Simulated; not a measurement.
ZnSe (F-43m) under uniaxial stress along [110] (compression positive): band gap by r2SCAN with spin-orbit coupling, rigid bands (plane waves, PAW). The unloaded cell, whose axes the loads refer to:

Space group F-43m (No. 216); a = b = c = 5.6653 Å, α = β = γ = 90.00°

| atom | site | symmetry | x | y | z |
|---|---|---|---|---|---|
| Zn | 4a | -43m | 0.0000 | 0.0000 | 0.0000 |
| Se | 4c | -43m | 0.2500 | 0.2500 | 0.2500 |
(The calculation used a cell of 2 atoms; values per cell refer to that cell.)

```tsv
uniaxial stress along [110] (compression positive) (GPa)	volume per atom (Å³)	band gap (eV)
-2	22.96	1.65
-1	22.85	1.70
0	22.73	?
1	22.61	1.74
```

### Question
Fit a straight line to band gap against the load over the rows given, and predict the row at 0 GPa.

### Answer
The means are x̄ = -0.667 GPa and ȳ = 1.6967; Σ(x − x̄)(y − ȳ) = 0.1333 and Σ(x − x̄)² = 4.667, so the slope is 28.6 meV per GPa, and the rows given lie within 13 meV of the line. At 0 GPa the line gives 1.72 eV; the calculation gives 1.75 eV, 2.0 % from it. The line misses because the gap has a kink at zero load: stress of either sign splits the valence-band top, which is degenerate in the cubic crystal, and this lowers the gap on both sides. The fitted slope is thus no deformation rate for either side; from 0 to 1 GPa the gap falls slightly.

 Stresses and pressures are the targets of the relaxation. Gaps are resolved to about 0.01 eV. The structure type is held at every load. Geometry: cell and atoms relaxed with r2SCAN.
